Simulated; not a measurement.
Base system: CsPbBr3 in the cubic perovskite structure (space group Pm-3m, No. 221).

```xyz
5
Lattice="5.8721 0.0000 0.0000 0.0000 5.8721 0.0000 0.0000 0.0000 5.8721" Properties=species:S:1:pos:R:3 pbc="T T T"
Cs     0.0000     0.0000     0.0000
Pb     2.9360     2.9360     2.9360
Br     0.0000     2.9360     2.9360
Br     2.9360     2.9360     0.0000
Br     2.9360     0.0000     2.9360
```

Cartesian axes are those of the cell as printed.

Levels (PAW): PBEsol (420 eV, no SOC); r2SCAN (500 eV, without spin-orbit coupling).

Its gap is 1.43 eV with PBEsol and 1.89 eV with r2SCAN.

Now apply this change: uniaxial strain ε_xx = −1.33 %, all other strain components held at zero; the atoms relax in the strained cell.

With PBEsol the gap becomes 1.34 eV.

Task: If the r2SCAN correction stayed the same, what would the r2SCAN gap be, and what does the r2SCAN run give?

Result: A rigid correction of +0.46 eV gives 1.80 eV. The r2SCAN run gives 1.80 eV, so the two effects roughly add.

Single points use the geometry relaxed with PBEsol. Spin-orbit coupling, missing from the scalar runs, can matter with Pb. Stability against distortions was not tested. Many cubic perovskites are stable only at high temperature; tilts and polar distortions were not tested. This is not the structure that CsPbBr3 has at room temperature and ambient pressure.
